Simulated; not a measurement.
A 47-atom cell of Ru vacancy + In on the Ru site in hcp Ru, charge 0, off equilibrium (a step of a relaxation). Level of theory: PBE, PAW (plane waves to 420 eV). 4×4×4 shifted k-points, no spin polarisation. The relaxation began from host sites. No random moves were made, so the site's symmetry is held.

```
47
Lattice="8.164 0.000 0.000 0.000 9.427 0.000 0.000 0.000 8.586" Properties=species:S:1:pos:R:3 pbc="T T T"
In     0.000     3.143     3.220
Ru     1.361     0.786     3.220
Ru     1.361     3.928     1.073
Ru     0.000     1.571     5.366
Ru     0.000     3.143     7.513
Ru     1.361     0.786     7.513
Ru     1.361     3.928     5.366
Ru     0.000     6.284     1.073
Ru     0.000     7.856     3.220
Ru     1.361     5.500     3.220
Ru     1.361     8.641     1.073
Ru     0.000     6.284     5.366
Ru     0.000     7.856     7.513
Ru     1.361     5.500     7.513
Ru     1.361     8.641     5.366
Ru     2.721     1.571     1.073
Ru     2.721     3.143     3.220
Ru     4.082     0.786     3.220
Ru     4.082     3.928     1.073
Ru     2.721     1.571     5.366
Ru     2.721     3.143     7.513
Ru     4.082     0.786     7.513
Ru     4.082     3.928     5.366
Ru     2.721     6.284     1.073
Ru     2.721     7.856     3.220
Ru     4.082     5.500     3.220
Ru     4.082     8.641     1.073
Ru     2.721     6.284     5.366
Ru     2.721     7.856     7.513
Ru     4.082     5.500     7.513
Ru     4.082     8.641     5.366
Ru     5.443     1.571     1.073
Ru     5.443     3.143     3.220
Ru     6.803     0.786     3.220
Ru     6.803     3.928     1.073
Ru     5.443     1.571     5.366
Ru     5.443     3.143     7.513
Ru     6.803     0.786     7.513
Ru     6.803     3.928     5.366
Ru     5.443     6.284     1.073
Ru     5.443     7.856     3.220
Ru     6.803     5.500     3.220
Ru     6.803     8.641     1.073
Ru     5.443     6.284     5.366
Ru     5.443     7.856     7.513
Ru     6.803     5.500     7.513
Ru     6.803     8.641     5.366
```

Problem. Which atoms (counted from 1) feel the largest forces, and how much energy is released by the end of this relaxation?

Solution. 
```json
[
 {"atom": "In1", "Fx": "0.00", "Fy": "-0.86", "Fz": "-1.21", "size (eV/Å)": "1.48"},
 {"atom": "Ru4", "Fx": "0.00", "Fy": "-0.50", "Fz": "1.34", "size (eV/Å)": "1.43"},
 {"atom": "Ru7", "Fx": "0.33", "Fy": "0.31", "Fz": "1.29", "size (eV/Å)": "1.37"},
 {"atom": "Ru39", "Fx": "-0.33", "Fy": "0.31", "Fz": "1.29", "size (eV/Å)": "1.37"},
 {"atom": "Ru33", "Fx": "-1.32", "Fy": "-0.16", "Fz": "0.00", "size (eV/Å)": "1.33"},
 {"atom": "Ru17", "Fx": "1.32", "Fy": "-0.16", "Fz": "0.00", "size (eV/Å)": "1.33"}
]
```
Relaxation lowers the energy by 0.58 eV.
